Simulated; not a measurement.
Structures of equal composition on the (100) surface of rock-salt TaC: Mo on all Ta sites of the second plane; Mo on all Ta sites of the top plane. The slabs share one bottom face, and each structure is named by its start. These are constructed structures in small cells; real faces may alloy, dewet or reconstruct in larger ones, and not all known structures of the face are among them. Slabs of six atomic planes (12 atoms), Fermi-Dirac smearing of 0.1 eV. Bottom of the slabs: a bare face, its two planes held. Relaxed from the named starts with such symmetry as they have, on meshes of like density; energies extrapolated to zero smearing; no spin-orbit coupling, no U. Spin-polarised runs, if any, are marked in brackets, and their order is one that fits the cell; the others ran without spin.

Host crystal: rock-salt TaC, a metal or without a clear band gap (PBE).

Level of theory: PBE (plane waves to 420 eV, PAW).

Task: Rank these by energy per 1x1 cell (lowest first), as PBE gives it.

Result: Mo on all Ta sites of the second plane (0.000 eV), Mo on all Ta sites of the top plane (0.117 eV)
